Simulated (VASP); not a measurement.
## La2O3: energy against strain

La2O3 (a-type, P-3m1, 16.605 Å³/atom and stress up to 0.18 GPa in the relaxed cell, c along z) under a strain ε along c (axis z), the other axes held. PBE in VASP (plane waves, PAW), 600 eV, 10×10×6 Γ-centred mesh, Gaussian smearing 0.05 eV; ions are relaxed, or left where forces stay under 0.02 eV/Å, within the symmetry of each cell.

Here s stands for strain and y for E less E0.

```csv
strain (%),E less E0 (meV/atom)
-3.00,?
-1.50,1.67
-1.00,0.77
-0.50,0.21
0.00,0.00
0.50,0.11
1.00,0.55
1.50,1.32
```

### Question
Fit y against s with a parabola, and predict the withheld value at s = -3.00.

### Answer
Least squares gives y = -0.005 - 0.1136·s + 0.6662·s². Residuals (row less fit): 0.006, -0.005, -0.008, 0.005, 0.005, 0.002, -0.004; standard error 0.007 (degrees of freedom: 4). Twice the quadratic coefficient over the volume, 2 × 0.6662 meV × 10⁴ × 0.1602 / 16.605 Å³, is the elastic constant C33 = 128.6 ± 0.6 GPa (± standard error of the fit, which holds the terms cut off). At the withheld row, y = -0.005 - 0.1136 × (-3.0) + 0.6662 × (-3.0)² = 6.332 meV/atom. The calculation gives 6.51 meV/atom, 0.178 meV/atom above the prediction (2.7 % of the range of y in the table). The row lies outside the fitted rows, so this is an extrapolation. From the scatter of the fitted rows alone, a prediction at this place has a standard error of 0.027 meV/atom, so the miss is 6.6 times that.

A polynomial of degree 3 through the 12 other runs of the series gives 6.51 there, so most of the miss is curvature that the fit leaves out. Rows are the converged runs of the series near zero and its far end, less any whose ions stayed unrelaxed beside relaxed ones; series whose fitted rows scatter by over a few per cent of the range, as at a crossing or softening among them, aren't shown in this form. Most that stay on the fit to the last digits aren't either.
